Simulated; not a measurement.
The parent structure is TlBiS₂ (space group R-3m, No. 166; a = 4.085 Å, c = 21.696 Å (hexagonal axes)). Axes: x lies along a and z along c of the hexagonal cell.

All numbers come from PBEsol (PAW, spin-orbit coupling left out).

One thing is altered: uniaxial strain ε_xx = +0.60 %, all other strain components held at zero, atoms relaxed at fixed cell.

Question: Predict the stress tensor and what it implies for the stiffness.

Answer: Stress of the strained cell less that of the base (GPa, compression positive):
```
  -0.51    0.00    0.00
   0.00   -0.15   -0.09
   0.00   -0.09   -0.19
```

Then −Δσ_ii/ε with ε = 0.0060 gives relaxed-ion elastic constants: C11 ≈ 85 GPa.

No phonon test of stability was made.
